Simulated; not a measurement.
# Lattice thermal conductivity of GaP (zinc blende, F-43m)

Method: the linearised phonon Boltzmann equation (three-phonon plus isotope scattering); PBEsol density-functional theory (plane waves, PAW); third-order constants from a 54-atom supercell out to 5.1 Å, harmonic mesh 6×6×6, k mesh 6×6×6, scattering mesh 17×17×17. Dynamical quadrupoles are not included, which affects long acoustic waves in this non-centrosymmetric crystal. The cell is strained isotropically by 2 % in length.

| T (K) | κ (W/m/K) | κ, relaxation time | coherences (mean) |
|---|---|---|---|
| 100 | 340 | 330 | 0.0045 |
| 150 | 180 | 180 | 0.010 |
| 200 | 130 | 120 | 0.016 |
| 250 | 99 | 96 | 0.021 |
| 300 | 81 | 79 | 0.025 |
| 400 | 61 | 59 | 0.034 |
| 500 | 48 | 47 | 0.042 |
| 600 | 40 | 39 | 0.049 |
| 800 | 30 | 29 | 0.062 |
| 1000 | 24 | 24 | 0.075 |

mean free path below which half of κ is carried at 300 K: 690 nm
highest phonon frequency: 11.0 THz
exponent n of κ ∝ T⁻ⁿ above 300 K: 1.00

Supercell, cutoff and meshes were set by a common rule and not converged for this crystal in particular.

The crystal is held in this phase throughout; melting and phase transitions are not modelled.

The program is a quantum-chemistry and plane-wave code.
